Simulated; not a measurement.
Start from ZnGeAs₂ in the chalcopyrite structure (space group I-42d, No. 122; a = 5.655 Å, c = 11.187 Å). Axes: x, y, z lie along a, b, c of the conventional cell.

The values are results of PBEsol, no SOC, not measurements.

Now apply this change: the cell is compressed by 2.25 % along x with no lateral relaxation, atoms relaxed at fixed cell.

Problem. Predict the stress tensor and what it implies for the stiffness.

Solution. Stress of the strained cell less that of the base (GPa, compression positive):
```
   2.43    0.00    0.00
   0.00    1.23    0.00
   0.00    0.00    1.23
```

Then −Δσ_ii/ε with ε = -0.0225 gives secant stiffness values (nonlinear terms included at this strain): C11 ≈ 108 GPa, C12 ≈ 55 GPa and C13 ≈ 55 GPa.

Whether these cells are dynamically stable was not tested.
